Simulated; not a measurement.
HfN, response to strain

Take HfN in the rock salt structure (space group Fm-3m, No. 225; a = 4.548 Å; relaxed with 0.1 eV smearing) as the base.

Strains are applied to the cell and any free atomic positions relax.

All numbers come from PBE, no spin-orbit coupling.

Candidates:
(a) isotropic strain +0.50 %
(b) isotropic strain −2.50 %
(c) isotropic strain −1.50 %
(d) isotropic strain +1.00 %

Notes on the quantities. energy relative to the base: free energy F.

### Question
Order them by energy relative to the base, highest first.

### Answer
(b) isotropic strain −2.50 % (+59 meV/atom), (c) isotropic strain −1.50 % (+21 meV/atom), (d) isotropic strain +1.00 % (+8.4 meV/atom), (a) isotropic strain +0.50 % (+2.1 meV/atom)

Whether these cells are dynamically stable was not tested. All final runs are without spin polarisation. An odd electron count without spin: HfN.
